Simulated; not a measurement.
Start from MoP (space group P-6m2, No. 187; a = 3.241 Å, c = 3.195 Å). Axes: x lies along a and z along c of the hexagonal cell.

It is then changed as follows: the cell is compressed by 0.93 % along x with no lateral relaxation; the atoms relax in the strained cell.

Levels (PAW): PBE (420 eV, no spin-orbit coupling); r2SCAN (500 eV, spin-orbit coupling left out).

The geometry is relaxed with PBE.

| Property | Result |
|---|---|
| PBE pressure | 1.9 GPa |

With r2SCAN at the same geometry, the pressure falls by 1.89 GPa (1.9 GPa → 0.1 GPa).

Single points use the geometry relaxed with PBE. Their cutoffs differ, which shifts pressures a little. No phonon test of stability was made. All final runs are without spin polarisation. An odd electron count without spin: MoP.
